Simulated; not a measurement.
Start of a relaxation of (ZnS)4/(ZnSe)5 zinc blende (111) superlattice on ZnS:

```xyz
18
Lattice="3.8492 0.0000 0.0000 -1.9246 3.3335 0.0000 0.0000 0.0000 29.7070" Properties=species:S:1:pos:R:3 pbc="T T T"
Zn     0.0000     0.0000     0.0000
S      0.0000     0.0000     2.3571
Zn     0.0000     2.2224     3.1428
S      0.0000     2.2224     5.5000
Zn     1.9246     1.1112     6.2857
S      1.9246     1.1112     8.6428
Zn     0.0000     0.0000     9.4285
S      0.0000     0.0000    11.7856
Zn     0.0000     2.2224    12.5713
Se     0.0000     2.2224    15.1417
Zn     1.9246     1.1112    15.9985
Se     1.9246     1.1112    18.5688
Zn     0.0000     0.0000    19.4256
Se     0.0000     0.0000    21.9960
Zn     0.0000     2.2224    22.8527
Se     0.0000     2.2224    25.4231
Zn     1.9246     1.1112    26.2799
Se     1.9246     1.1112    28.8502
```

Method: PBE (plane waves to 420 eV, PAW). No spin–orbit coupling. Its k-point mesh 9×9×1, Fermi–Dirac width 0.01 eV.

Held fixed: cell quantities a, b, angles; free forces relaxed under 0.02 eV/Å.

### Question
What does it relax into, and how much energy is released?

### Answer
The energy falls by 0.175 eV, and the end has space group P3m1, which the start had and the run cannot lower.

```xyz
18
Lattice="3.8492 0.0000 0.0000 -1.9246 3.3335 0.0000 0.0000 0.0000 29.6573" Properties=species:S:1:pos:R:3 pbc="T T T"
Zn     0.0000     0.0000     0.0237
S      0.0000     0.0000     2.3677
Zn     0.0000     2.2223     3.1551
S      0.0000     2.2223     5.5109
Zn     1.9246     1.1112     6.2987
S      1.9246     1.1112     8.6541
Zn     0.0000     0.0000     9.4419
S      0.0000     0.0000    11.7980
Zn     0.0000     2.2223    12.5826
Se     0.0000     2.2223    15.0566
Zn     1.9246     1.1112    16.0107
Se     1.9246     1.1112    18.4726
Zn     0.0000     0.0000    19.4273
Se     0.0000     0.0000    21.8896
Zn     0.0000     2.2223    22.8446
Se     0.0000     2.2223    25.3068
Zn     1.9246     1.1112    26.2615
Se     1.9246     1.1112    28.7228
```
